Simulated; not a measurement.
Starting structure for the (100) surface of rock-salt TiC, Sc on all Ti sites of the second plane (bottom of the slab: a bare face, its two planes held).

```xyz
12
Lattice="3.0639 0.0000 0.0000 0.0000 3.0639 0.0000 0.0000 0.0000 27.0000" Properties=species:S:1:pos:R:3 pbc="T T T"
C      0.0000     0.0000     8.0237
Ti     1.5320     1.5320     8.0237
C      1.5320     1.5320    10.1902
Ti     0.0000     0.0000    10.1902
C      0.0000     0.0000    12.3567
Ti     1.5320     1.5320    12.3567
C      1.5320     1.5320    14.5233
Ti     0.0000     0.0000    14.5233
C      0.0000     0.0000    16.7498
Sc     1.5320     1.5320    16.7498
C      1.5320     1.5320    18.9763
Ti     0.0000     0.0000    18.9763
```

Calculation: PBE (plane waves to 420 eV, PAW).

Model: 12-atom slab, 11.0 Å thick at the start with caps and adatoms (thin: gaps and levels are the slab's own), 12x12x1 mesh, Fermi-Dirac 0.1 eV, dipole correction, 4 atoms held, the rest relaxed; held to the start's symmetry, so lower structures may exist; no spin, no spin-orbit, no U. Held atoms (counted from 1): 1, 2, 3, 4.

Problem. Which atoms move most when this structure relaxes, how far, and what energy is gained?

Solution. the energy falls by 0.13 eV. In PBE it lies 0.40 eV a 1x1 cell over the lowest computed structure of the same composition (Sc on all Ti sites of the top plane). Moves over a fifth of the largest (Å, atoms counted from 1):

```json
[
 {"atom": "C11", "Δx": "0.00", "Δy": "0.00", "Δz": "0.18"},
 {"atom": "C9", "Δx": "0.00", "Δy": "0.00", "Δz": "0.09"},
 {"atom": "Sc10", "Δx": "0.00", "Δy": "0.00", "Δz": "0.04"}
]
```

Path of the relaxation:

```tsv
step	E − E_final (eV)	largest force component (eV/Å)
1	0.131	1.383
2	0.026	0.601
3	0.004	0.202
4	0.001	0.088
5	0.000	0.008
6	0.000	0.008
```
